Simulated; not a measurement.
Starting geometry of a relaxation of a model of amorphous In₂₄O₃₉Y₂, as a machine-learned potential (CHGNet) left it. It is a model cell: composition and starting density were chosen by hand, and all elements were melted together.

```
In24Y2O39
1.0
    9.74255     0.00000     0.00000
    0.00000     9.74255     0.00000
    0.00000     0.00000     9.74255
In O Y
24 39 2
Direct
  0.57087   0.46063   0.93815
  0.97090   0.32317   0.69417
  0.58218   0.54113   0.35065
  0.71127   0.96983   0.77081
  0.90035   0.94114   0.14022
  0.19644   0.35503   0.94995
  0.63152   0.14504   0.24128
  0.79476   0.21025   0.96668
  0.91414   0.56368   0.01184
  0.20491   0.96126   0.27686
  0.42338   0.06576   0.01040
  0.36662   0.42920   0.64594
  0.08733   0.03796   0.87925
  0.29373   0.69151   0.45955
  0.33084   0.27862   0.33937
  0.28938   0.05540   0.64066
  0.95080   0.67052   0.35209
  0.29811   0.63360   0.09258
  0.72755   0.63721   0.65710
  0.00366   0.30292   0.28433
  0.55029   0.91250   0.45268
  0.42121   0.78972   0.79897
  0.61348   0.78381   0.07305
  0.65354   0.27027   0.56215
  0.50390   0.95423   0.67765
  0.12954   0.15038   0.37441
  0.16454   0.41829   0.72646
  0.28684   0.15312   0.87044
  0.68842   0.07848   0.46360
  0.57485   0.23496   0.03445
  0.76338   0.42103   0.00095
  0.36347   0.48115   0.42483
  0.84778   0.15991   0.18673
  0.77084   0.58525   0.44988
  0.89931   0.54382   0.76335
  0.81742   0.85166   0.62990
  0.60917   0.96923   0.95661
  0.58119   0.32328   0.35437
  0.39709   0.22609   0.55776
  0.20737   0.87897   0.76989
  0.11902   0.59544   0.96699
  0.38853   0.82359   0.01484
  0.21369   0.73281   0.26015
  0.07077   0.10648   0.66445
  0.31974   0.92036   0.46233
  0.95223   0.49919   0.22367
  0.08459   0.66151   0.51714
  0.97331   0.89300   0.34161
  0.64190   0.92144   0.24561
  0.36496   0.48938   0.93405
  0.87673   0.99744   0.92558
  0.00373   0.26165   0.90851
  0.61388   0.68210   0.85014
  0.52644   0.59316   0.14762
  0.58605   0.43778   0.69223
  0.20528   0.34878   0.17076
  0.82835   0.73729   0.11376
  0.10948   0.98126   0.08754
  0.39679   0.09571   0.22789
  0.52330   0.70507   0.48353
  0.76436   0.18665   0.73820
  0.88914   0.28081   0.49446
  0.32434   0.64206   0.67778
  0.91973   0.03842   0.50711
  0.10228   0.65941   0.73750
```

Computed with PBE, scalar-relativistic without spin-orbit coupling (plane waves to 420 eV, PAW). Sampling: the zone centre alone; Fermi-Dirac width 0.02 eV; no spin polarisation. The cell is held.

Bonds are counted up to In-In 3.12 Å, In-O 2.82 Å, In-Y 3.43 Å, O-O 1.58 Å, O-Y 2.82 Å, Y-Y 3.74 Å. Two cations that share two anions don't count as bonded, nor two that share one unless they lie closer than In-In 3.04 Å, In-Y 3.34 Å, Y-Y 3.64 Å.

Question: What does the relaxation do?

Answer: The energy falls by 17 meV/atom in 16 steps, and the largest force component goes from 0.38 to 0.013 eV/Å. The calculation finished and met its thresholds. Stress components of up to 2.2 GPa stay. Mean coordination at one set of cut-offs (metal atoms count anions alone where O, N, F or Cl are present): In 5.62 to 5.58, O 3.77 to 3.72, Y 6.00 to 5.50.

Question: Which 12 atoms move most, and how (Å, apart from the cell's own change and a common shift)?

Answer: 
```csv
atom,dx,dy,dz
O50,0.46,-0.78,-0.76
O60,-0.39,0.29,-1.03
O56,0.81,0.37,-0.36
O55,0.12,0.31,-0.86
O42,-0.05,-0.65,0.17
O37,-0.56,-0.29,-0.10
In18,-0.19,-0.29,0.40
O34,-0.04,0.48,-0.02
O26,0.20,0.36,-0.18
In20,-0.27,-0.02,0.27
Y64,-0.18,-0.19,0.27
O49,0.26,0.12,-0.24
```
